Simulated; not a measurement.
Take KBr in the rock salt structure (space group Fm-3m, No. 225; a = 6.549 Å) as the base. Axes: x, y, z lie along the cube axes.

All numbers come from PBEsol (PAW; 420 eV plane waves; scalar-relativistic without spin-orbit coupling).

Base values:

| Item | Value |
|---|---|
| Band gap | 4.34 eV |

Now apply this change: biaxial strain −0.50 %, plane normal [001], relaxed out of plane (Cartesian); in-plane vectors clamped, the third vector and the atoms free.

Question: Estimate the effect on the in-plane stress, band gap and out-of-plane strain.

Answer: The mean in-plane stress (compression positive) is +0.2 GPa; the band gap grows by 0.02 eV (4.34 eV → 4.36 eV); the out-of-plane strain is +0.16 %.

No phonon test of stability was made.
